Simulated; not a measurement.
Take BP in the zinc blende structure (space group F-43m, No. 216; a = 4.4905 Å) as the base.

All numbers come from LDA/PAW, no spin-orbit coupling.

Strains are applied to the cell and any free atomic positions relax.

One change was made to it. Results:

```tsv
quantity	base	after
hole mass (degenerate bands, along [100])	0.25, 0.25, 0.36 mₑ (at Γ)	0.25, 0.25, 0.40 mₑ (at Γ)
smallest direct gap	3.43 eV	3.57 eV
pressure	-0.1 kbar	153.6 kbar
```

### Question
What was done to the base?
A) isotropic strain −2.50 %
B) isotropic strain +0.50 %
C) isotropic strain −0.50 %

### Answer
A, isotropic strain −2.50 %. For comparison, the hole mass in the other runs: isotropic strain +0.50 % gives 0.25, 0.25, 0.35 mₑ (at Γ); isotropic strain −0.50 % gives 0.25, 0.25, 0.37 mₑ (at Γ).

Effective masses come from finite differences of ±0.01 Å⁻¹. Whether these cells are dynamically stable was not tested.
